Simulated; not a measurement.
Total energies of slabs of the (111) face of fcc Pt (6.825 Å² a face), relaxed in the 1x1 cell at growing thickness on one mesh; they count from the potentials' own zero. For a series of one composition E(N) = N·e + 2γA once the faces are apart.

The numbers are results of PBE (plane waves to 420 eV, PAW), not measurements.

```tsv
slab	atoms N	E (eV)
2 atoms	2	-25044.722
3 atoms	3	-37567.740
4 atoms	4	?
5 atoms	5	-62613.803
6 atoms	6	-75136.833
7 atoms	7	-87659.842
8 atoms	8	-100182.855
10 atoms	10	-125228.889
12 atoms	12	-150274.921
16 atoms	16	-200366.982
```

Question: Fit a straight line y = a·x + b by least squares to the 9 complete rows (x: atoms N; y: E (eV)).

Answer: the means are x̄ = 7.6666667 and ȳ = -96008.50967; Σ(x − x̄)² = 158.00 and Σ(x − x̄)(y − ȳ) = -1978636.90, so a = -12523.01834 and b = ȳ − a·x̄ = 1.2976. The largest residual is 0.0206. The slope only estimates the bulk energy an atom, since the line includes thin slabs whose faces still interact, and small errors in the slope shift b. It gives γ = b/2A = 1.52 J/m² (1 eV/Å² = 16.02 J/m²); the thickest slab against a separate bulk run gives 1.46 J/m².

Question: What does the line predict for the withheld row, 4 atoms, and what did the calculation give?

Answer: the line gives -50090.776; the calculation gave -50090.819, a miss of -0.043, larger than any residual of the fitted rows.
